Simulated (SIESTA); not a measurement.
# Short convergence ladders for InSb (R3m, 2 atoms in the cell)

```
InSb
1.0
    0.00000     3.23028     3.23028
    3.23028     0.00000     3.23028
    3.23028     3.23028     0.00000
In Sb
1 1
Direct
  0.00447   0.00447   0.00447
  0.25000   0.25000   0.25000
```

Base method: LDA PW92, numerical atomic orbitals DZP, PseudoDojo LDA standard norm-conserving potentials (rewritten from UPF to PSML) run with SIESTA.

Base settings: XC.functional = LDA; XC.authors = PW92; potentials = PseudoDojo LDA standard; PAO.BasisSize = DZP; PAO.EnergyShift = 0.01 Ry; MeshCutoff = 350 Ry; kgrid.MonkhorstPack = 7 7 7; OccupationFunction = FD; ElectronicTemperature = 10 meV; MaxSCFIterations = 150.

Core times come from one kind of shared machine, to one figure; runs under 30 s give none. Load on the machine can make a coarse mesh look slower than a finer one, as at 5 5 5 in the second ladder.

**The k-point mesh at a smearing width of 0.02 eV**

In this ladder: ElectronicTemperature = 20 meV.

Only quantities that move along the ladder and can be compared are tabulated.

| kgrid.MonkhorstPack | free energy less the last step's (meV/atom) | pressure (GPa) | largest difference of a force vector from the last step's (eV/Å) | core time / last (rough) |
|---|---|---|---|---|
| 3 3 3 | 253.62 | 1.40 | 0.083 | – |
| 4 4 4 | 78.70 | 0.27 | 0.032 | – |
| 5 5 5 | 29.00 | -0.07 | 0.016 | – |
| 6 6 6 | 12.13 | -0.17 | 0.009 | – |
| 7 7 7 | 5.53 | -0.21 | 0.005 | – |
| 8 8 8 | 2.70 | -0.23 | 0.003 | – |
| 10 10 10 | 0.76 | -0.24 | 0.001 | 0.2 |
| 14 14 14 | 0.09 | -0.24 | 0.000 | 0.4 |
| 21 21 21 | 0.00 | -0.24 | 0.000 | 1 |

Coarsest kgrid.MonkhorstPack that holds the forces within 0.02 eV/Å of the last step, with all finer ones: 5 5 5; the step before is off by 0.032 eV/Å.

Coarsest kgrid.MonkhorstPack that holds the free energy within 0.5 meV/atom of the last step, with all finer ones: 14 14 14, at about 0.4 of the last step's time; the step before is off by 0.76 meV/atom.

Coarsest kgrid.MonkhorstPack that holds the pressure within 0.2 GPa of the last step, with all finer ones: 5 5 5; the step before is off by 0.51 GPa.

**The k-point mesh at a smearing width of 0.3 eV**

In this ladder: ElectronicTemperature = 300 meV.

Only quantities that move along the ladder and can be compared are tabulated.

| kgrid.MonkhorstPack | free energy less the last step's (meV/atom) | pressure (GPa) | largest difference of a force vector from the last step's (eV/Å) | core time / last (rough) |
|---|---|---|---|---|
| 3 3 3 | 218.54 | 1.73 | 0.034 | – |
| 4 4 4 | 62.15 | 0.59 | 0.016 | – |
| 5 5 5 | 19.70 | 0.22 | 0.009 | 0.1 |
| 6 6 6 | 6.67 | 0.09 | 0.005 | – |
| 7 7 7 | 2.28 | 0.03 | 0.003 | – |
| 8 8 8 | 0.79 | 0.00 | 0.002 | – |
| 10 10 10 | 0.09 | -0.01 | 0.000 | 0.3 |
| 14 14 14 | 0.00 | -0.02 | 0.000 | 0.3 |
| 21 21 21 | 0.00 | -0.02 | 0.000 | 1 |

Coarsest kgrid.MonkhorstPack that holds the pressure within 1 GPa of the last step, with all finer ones: 4 4 4; the step before is off by 1.8 GPa.

Coarsest kgrid.MonkhorstPack that holds the free energy within 5 meV/atom of the last step, with all finer ones: 7 7 7; the step before is off by 6.7 meV/atom.

Coarsest kgrid.MonkhorstPack that holds the forces within 0.005 eV/Å of the last step, with all finer ones: 7 7 7; the step before is just outside this limit.

**The width of Gaussian smearing**

In this ladder: kgrid.MonkhorstPack = 12 12 12; OccupationFunction = MP; OccupationMPOrder = 0.

Narrow widths need finer meshes than wide ones, so the last steps can hold mesh noise.

Only the free energy is tabulated; pressure and forces are left out.

```tsv
ElectronicTemperature	free energy less the last step's (meV/atom)
1000 meV	-22.91
500 meV	-1.76
300 meV	-0.33
200 meV	-0.11
100 meV	-0.02
50 meV	0.00
```

Widest ElectronicTemperature that holds the free energy within 2 meV/atom of the last step, with all finer ones: 500 meV; the step before is off by 23 meV/atom.

On the base run: the starting cell has typed, rounded lattice constants, without a prior relaxation at this level. Its lattice was rescaled by up to half a per cent. One atom was moved a little off its site on purpose. Values carry the incompleteness of an atom-centred basis. The run gives no clean gap (levels at the Fermi energy touch, overlap or are partly filled at this smearing), which alone does not show that the compound is a metal.

Left out of this page: 2 runs of the series outside the window shown, repeating another row's setting, or not comparable.
